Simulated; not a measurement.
Consider ZnGeP₂ in the chalcopyrite structure (space group I-42d, No. 122; a = 5.5000 Å, c = 10.8451 Å). Axes: x, y, z lie along a, b, c of the conventional cell.

The values are results of plane-wave PAW DFT at the PBE level (unnamed code 420 eV), no SOC, earlier PAW set, not measurements.

For the base:

| Item | Result |
|---|---|
| Shortest interatomic distance | 236.0 pm |

It is then changed as follows: a pure shear with ε_yz = ε_zy = -0.0133; the atoms relax in the strained cell.

Problem. Predict the new shortest interatomic distance, stress, largest internal atomic displacement and energy relative to the base.

Solution. The shortest interatomic distance falls by 1.0 pm to 235.0 pm; the stress (xx, yy, zz, yz, xz, xy; compression positive) is (0.00, 0.04, 0.04, 1.67, 0.00, 0.00) GPa; the largest internal atomic displacement is 0.014 Å; the energy increases by 2.8 meV/atom.

Stability against distortions was not tested.
